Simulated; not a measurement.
**Au: element substitutions**

Start from Au in the fcc (Cu type) structure (space group Fm-3m, No. 225).

```
CELL_PARAMETERS angstrom
      0.00000     2.04167     2.04167
      2.04167     0.00000     2.04167
      2.04167     2.04167     0.00000
ATOMIC_POSITIONS crystal
  Au 0.00000 0.00000 0.00000
```

Each row replaces one element on all its sites; cell and atoms are relaxed.

Computed with DFT with PBEsol, PAW potentials and a 420 eV plane-wave cutoff, no SOC, earlier PAW set.

Candidates:
(a) Au → Ag
(b) Au → H
(c) Au → P

Before the change:

```
Property               Value
-------------------  -------
Lattice parameter a  4.083 Å
```

Question: Order them by lattice parameter a, lowest first.

Answer: (b) Au → H (2.268 Å), (c) Au → P (3.824 Å), (a) Au → Ag (4.055 Å)

No phonon test of stability was made. Both fcc P and monatomic fcc H are hypothetical phases at zero pressure, where real hydrogen consists of H2 molecules.
